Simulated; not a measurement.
C on the 1x1 (111) surface of fcc Ir, one in a 2x2 cell, energies for each (26.0 Å²). Energies are against an atom of graphite, without zero-point or thermal terms; each row is named by its start.

Calculation: PBE (plane waves to 420 eV, PAW).

Slab: 17 atoms, 6.6 Å thick at the start under the adsorbate (thin: gaps and levels are the slab's own); k 6x6x1, smearing 0.1 eV, dipole-corrected; 8 atoms held, the rest relaxed; each run with such symmetry as its start has; spin where the adsorbate may keep a moment, no spin-orbit, no U, no dispersion correction.

A negative adsorption energy means that the adsorbate is more stable on the surface than in its reference. Starts that drift may end in the same place. Heights count from the host atoms within 0.3 Å of the top one.

| starting site | E_ads (eV) | height (Å) | nearest host atom (Å) | bonded to | Δ work function (eV) | lateral drift (Å) | moment (μB) |
|---|---|---|---|---|---|---|---|
| top Ir | 2.36 | 1.71 | Ir 1.71 | Ir | 0.53 | 0.0 | 0.0 |
| hollow Ir-Ir-Ir over Ir at depth 2.2 Å | 0.79 | 1.08 | Ir 1.94 | 3 Ir | 0.18 | 0.0 | – |
| hollow Ir-Ir-Ir over Ir at depth 4.4 Å | ? | 1.06 | Ir 1.94 | 3 Ir | 0.15 | 0.0 | – |
| bridge Ir-Ir (span 2.7 Å) | 0.79 | 1.08 | Ir 1.94 | 3 Ir | 0.18 | 0.8 | – |

Q: One entry is withheld; supply it.

A: 
- hollow Ir-Ir-Ir over Ir at depth 4.4 Å, E_ads (eV): 1.03
